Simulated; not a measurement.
RuIn3 (P4₂/mnm, No. 136, 16 atoms in the cell; start mp-672326) was calculated with PBEsol (plane waves, PAW).

Numerical settings: plane-wave cutoff 520 eV, 6×6×6 k mesh, Fermi–Dirac smearing 0.01 eV, no spin polarisation, scalar-relativistic PAW data made under PBE.

Cell (relaxed with PBEsol):

```cif
data_In12Ru4
_chemical_formula_sum 'In12 Ru4'
_space_group_name_H-M_alt 'P 1'
_space_group_IT_number 1
_cell_length_a 6.98260
_cell_length_b 6.98260
_cell_length_c 7.23438
_cell_angle_alpha 90.000
_cell_angle_beta 90.000
_cell_angle_gamma 90.000
loop_
_space_group_symop_operation_xyz
  'x, y, z'
loop_
_atom_site_label
_atom_site_type_symbol
_atom_site_fract_x
_atom_site_fract_y
_atom_site_fract_z
_atom_site_occupancy
In1 In 0.50000 0.50000 0.25000 1
In2 In 0.50000 0.50000 0.75000 1
In3 In 0.00000 0.00000 0.75000 1
In4 In 0.00000 0.00000 0.25000 1
In5 In 0.84373 0.65626 0.98737 1
In6 In 0.65626 0.15627 0.01263 1
In7 In 0.15627 0.34374 0.98737 1
In8 In 0.34374 0.84373 0.01263 1
In9 In 0.65627 0.15626 0.48737 1
In10 In 0.84374 0.65627 0.51263 1
In11 In 0.34373 0.84374 0.48737 1
In12 In 0.15626 0.34373 0.51263 1
Ru1 Ru 0.34611 0.15389 0.25000 1
Ru2 Ru 0.15389 0.65389 0.75000 1
Ru3 Ru 0.65389 0.84611 0.25000 1
Ru4 Ru 0.84611 0.34611 0.75000 1
```

Question: Estimate the band gap, smallest direct gap on the k points sampled and direct gap at Γ that the calculation returns.

Answer: 
* **band gap**: 0.18 eV
* **smallest direct gap on the k points sampled**: 0.60 eV
* **direct gap at Γ**: 1.00 eV

Spin–orbit coupling is not included.

Computed values are for the static lattice.

A start named mp-… is a Materials Project structure, which need not be a measured phase.
